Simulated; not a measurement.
Structure of molten In₂₄O₃₈Ge (periodic cell): The frame is taken from the liquid, at a set temperature of 2400 K (mean kinetic temperature of the stretch 2321 K), run with the CHGNet potential and a short-range wall. O atoms were pushed apart under 1.9 Å during the dynamics, to hinder bonds among them. The volume is set by the preparation, not predicted. It is a model cell: composition and starting density were chosen by hand, and all elements were melted together. Levels lie close to the Fermi energy in this frame, and no moments were tried. The stretch lasted under a few ps.

```yaml
crystal:
  lattice:
    - [9.63165, 0.00000, 0.00000]
    - [0.00000, 9.63165, 0.00000]
    - [0.00000, 0.00000, 9.63165]
  atoms:
    - { symbol: In, position: [0.87537, 0.61602, 0.69194] }
    - { symbol: In, position: [0.14922, 0.14586, 0.77291] }
    - { symbol: In, position: [0.88238, 0.20616, 0.00437] }
    - { symbol: In, position: [0.56522, 0.57678, 0.78067] }
    - { symbol: In, position: [0.08584, 0.34014, 0.47099] }
    - { symbol: In, position: [0.50309, 0.19538, 0.87309] }
    - { symbol: In, position: [0.44251, 0.20602, 0.24005] }
    - { symbol: In, position: [0.47848, 0.41462, 0.49726] }
    - { symbol: In, position: [0.68722, 0.94490, 0.69880] }
    - { symbol: In, position: [0.62954, 0.72369, 0.41771] }
    - { symbol: In, position: [0.37722, 0.53675, 0.10215] }
    - { symbol: In, position: [0.73709, 0.89958, 0.08976] }
    - { symbol: In, position: [0.41316, 0.05139, 0.51510] }
    - { symbol: In, position: [0.83386, 0.29942, 0.66479] }
    - { symbol: In, position: [0.71099, 0.50049, 0.14824] }
    - { symbol: In, position: [0.10153, 0.99498, 0.19453] }
    - { symbol: In, position: [0.37501, 0.86645, 0.85894] }
    - { symbol: In, position: [0.20544, 0.48187, 0.81929] }
    - { symbol: In, position: [0.99897, 0.62301, 0.22980] }
    - { symbol: In, position: [0.39228, 0.88231, 0.21539] }
    - { symbol: In, position: [0.80798, 0.18699, 0.34170] }
    - { symbol: In, position: [0.02073, 0.84739, 0.90890] }
    - { symbol: In, position: [0.18133, 0.29812, 0.13342] }
    - { symbol: In, position: [0.01523, 0.89728, 0.57114] }
    - { symbol: O, position: [0.54087, 0.87898, 0.52091] }
    - { symbol: O, position: [0.82020, 0.78477, 0.57950] }
    - { symbol: O, position: [0.36869, 0.07302, 0.06819] }
    - { symbol: O, position: [0.47422, 0.37142, 0.70053] }
    - { symbol: O, position: [0.26926, 0.35648, 0.32711] }
    - { symbol: O, position: [0.99785, 0.62972, 0.85775] }
    - { symbol: O, position: [0.35973, 0.07071, 0.79341] }
    - { symbol: O, position: [0.06038, 0.20064, 0.31215] }
    - { symbol: O, position: [0.08396, 0.13958, 0.98930] }
    - { symbol: O, position: [0.56198, 0.82463, 0.81048] }
    - { symbol: O, position: [0.68280, 0.17058, 0.73945] }
    - { symbol: O, position: [0.87142, 0.08987, 0.16705] }
    - { symbol: O, position: [0.71846, 0.72331, 0.99994] }
    - { symbol: O, position: [0.54676, 0.20230, 0.42892] }
    - { symbol: O, position: [0.29596, 0.34260, 0.95927] }
    - { symbol: O, position: [0.23502, 0.47962, 0.60203] }
    - { symbol: O, position: [0.76038, 0.44710, 0.78882] }
    - { symbol: O, position: [0.22189, 0.82596, 0.97583] }
    - { symbol: O, position: [0.16735, 0.76137, 0.64608] }
    - { symbol: O, position: [0.85181, 0.34378, 0.15142] }
    - { symbol: O, position: [0.15405, 0.51621, 0.08542] }
    - { symbol: O, position: [0.03984, 0.31618, 0.69741] }
    - { symbol: O, position: [0.29287, 0.00898, 0.33124] }
    - { symbol: O, position: [0.38982, 0.66326, 0.44031] }
    - { symbol: O, position: [0.17428, 0.80213, 0.27853] }
    - { symbol: O, position: [0.37626, 0.60887, 0.84519] }
    - { symbol: O, position: [0.58389, 0.31703, 0.04884] }
    - { symbol: O, position: [0.80933, 0.97501, 0.91103] }
    - { symbol: O, position: [0.85405, 0.35146, 0.45355] }
    - { symbol: O, position: [0.52819, 0.44559, 0.26974] }
    - { symbol: O, position: [0.79546, 0.63157, 0.30282] }
    - { symbol: O, position: [0.63421, 0.98559, 0.26024] }
    - { symbol: O, position: [0.89599, 0.05990, 0.58980] }
    - { symbol: O, position: [0.05907, 0.58003, 0.44414] }
    - { symbol: O, position: [0.62063, 0.54370, 0.58322] }
    - { symbol: O, position: [0.51371, 0.70335, 0.20111] }
    - { symbol: O, position: [0.19442, 0.06167, 0.55096] }
    - { symbol: O, position: [0.94859, 0.83469, 0.10230] }
    - { symbol: Ge, position: [0.22676, 0.63795, 0.50724] }
```

Method: PBE, scalar-relativistic without spin-orbit coupling (plane waves to 420 eV, PAW). Sampling: the zone centre alone; Fermi-Dirac width 0.1 eV; no spin polarisation. One k-point is coarse where levels lie close to the Fermi energy, as here: forces can move by some tenths of an eV/Å on a denser mesh.

What static pressure (without the ions' kinetic part) does the frame have on this sampling and cutoff?

4.25 GPa

Give the DFT forces beside those of the CHGNet potential, and the mean absolute difference of the components.


```csv
atom,Fx,Fy,Fz,Fx CHGNet,Fy CHGNet,Fz CHGNet
In1,-0.73,-1.20,-0.11,-0.60,-1.21,0.10
In2,1.08,-0.93,-0.82,0.94,-0.84,-1.03
In3,-2.03,0.05,-3.27,-2.08,-0.03,-2.74
In4,1.42,-0.85,0.47,1.35,-0.82,0.61
In5,1.05,0.54,-0.03,0.98,0.76,-0.38
In6,0.95,3.49,1.19,0.90,3.21,1.46
In7,1.46,0.31,-1.51,1.07,0.34,-1.90
In8,-0.88,-0.03,-2.11,-1.12,0.25,-1.85
In9,2.13,1.57,-1.07,2.02,1.71,-0.76
In10,0.24,-1.42,-0.41,-0.18,-1.24,-0.60
In11,0.91,0.51,0.70,0.89,0.27,0.63
In12,-0.65,1.60,3.42,-0.56,2.12,3.27
In13,-1.11,-0.61,0.74,-1.10,-0.68,0.56
In14,-2.06,-2.05,-0.98,-1.97,-1.81,-1.10
In15,-1.62,0.59,-0.67,-1.39,0.49,-0.66
In16,-1.03,-0.35,0.60,-1.23,-0.63,0.59
In17,-0.74,-0.60,-0.64,-0.75,-0.73,-0.40
In18,-1.14,0.97,-0.05,-1.21,0.94,-0.18
In19,1.74,1.74,-0.50,1.69,1.88,-0.25
In20,1.81,-2.23,-1.63,1.60,-2.20,-1.64
In21,-0.66,-1.35,-0.88,-0.49,-1.22,-0.81
In22,-0.63,-1.07,-0.59,-1.02,-0.77,-0.63
In23,-1.93,-0.10,0.61,-1.84,-0.20,0.77
In24,2.09,-0.06,-1.05,2.05,0.10,-1.02
O25,0.22,1.82,1.63,0.33,1.72,1.58
O26,-0.24,0.20,0.15,-0.48,0.05,0.10
O27,0.75,0.18,1.08,0.86,0.26,1.20
O28,-0.83,-1.60,2.34,-0.67,-1.45,2.18
O29,1.36,-0.08,0.13,1.51,-0.05,0.17
O30,1.31,-0.01,-0.03,1.21,-0.40,-0.14
O31,-0.75,-0.26,-2.03,-0.85,-0.11,-1.80
O32,-0.35,-1.16,-1.45,-0.27,-1.14,-1.32
O33,0.64,-0.31,-0.53,1.26,-0.41,-0.55
O34,1.18,-1.39,-0.08,1.39,-1.64,-0.28
O35,-1.23,-1.58,0.56,-1.21,-1.63,0.39
O36,-0.02,-3.29,2.06,0.34,-3.66,1.25
O37,-0.63,-4.82,-1.06,-0.63,-5.03,-0.93
O38,0.08,0.41,0.55,0.31,0.35,0.57
O39,1.04,-0.41,-1.09,1.05,-0.38,-0.96
O40,0.61,-1.17,0.21,0.52,-1.21,0.18
O41,0.33,2.17,1.34,0.27,1.95,1.45
O42,-1.44,0.18,1.53,-1.39,0.29,1.85
O43,0.06,-0.04,-0.79,0.19,0.16,-0.82
O44,0.68,2.31,0.93,0.36,2.39,0.82
O45,-0.87,0.78,1.16,-0.59,0.81,1.18
O46,1.64,0.44,0.78,1.53,0.25,0.87
O47,0.37,3.08,1.00,0.34,3.27,0.97
O48,-0.22,-0.72,-0.03,-0.42,-0.64,0.02
O49,-1.26,-1.00,-0.16,-1.04,-1.23,-0.37
O50,-1.17,1.15,2.27,-1.14,1.19,2.12
O51,-0.58,-0.82,-0.85,-0.78,-0.64,-0.45
O52,1.60,1.47,-2.93,1.58,1.36,-2.63
O53,0.40,0.79,1.46,0.44,0.87,1.51
O54,-0.49,-0.24,0.03,-0.53,-0.66,-0.21
O55,-0.15,0.12,-0.29,-0.06,0.25,-0.37
O56,-0.60,-0.32,-0.32,-0.98,-0.28,-0.34
O57,-1.46,1.30,-0.04,-1.47,1.41,-0.13
O58,-0.49,-0.23,-0.78,-0.37,-0.15,-1.17
O59,2.01,2.80,-2.46,1.96,2.77,-2.64
O60,-0.86,0.41,-1.04,-0.64,0.55,-0.75
O61,-0.66,0.75,2.35,-0.74,0.74,2.55
O62,1.05,-0.99,2.36,1.38,-0.98,2.34
Ge63,-0.68,1.61,0.63,-0.57,1.36,0.57
```
(forces in eV/Å)
Mean absolute difference 0.149 eV/Å against an r.m.s. DFT component of 1.29 eV/Å.
